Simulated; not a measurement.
Results of PBE0 (PAW) for GeS2 (I-42d, No. 122, 6 atoms in the cell; start mp-7582).

Numerical settings: plane-wave cutoff 460 eV, 6×6×6 k mesh, Fermi–Dirac smearing 0.01 eV, scalar-relativistic PAW data made under PBE.

Cell (relaxed at this level):

```yaml
crystal:
  lattice:
    - [-2.85970, 2.85970, 4.50609]
    - [2.85970, -2.85970, 4.50609]
    - [2.85970, 2.85970, -4.50609]
  atoms:
    - { symbol: Ge, position: [0.00000, 0.00000, 0.00000] }
    - { symbol: Ge, position: [0.75000, 0.25000, 0.50000] }
    - { symbol: S, position: [0.65148, 0.62500, 0.52648] }
    - { symbol: S, position: [0.37500, 0.90148, 0.02648] }
    - { symbol: S, position: [0.09852, 0.12500, 0.47352] }
    - { symbol: S, position: [0.87500, 0.34852, 0.97352] }
```

Q: Predict the band gap and smallest direct gap on the k points sampled.

A: 
- band gap = 4.49 eV (indirect)
- smallest direct gap on the k points sampled = 4.59 eV

Note: the relaxation could not lower the start's symmetry, so the cell can be a saddle point above a distorted one.

Spin–orbit coupling is not included.

Computed values are for the static lattice.

A start named mp-… is a Materials Project structure, which need not be a measured phase.
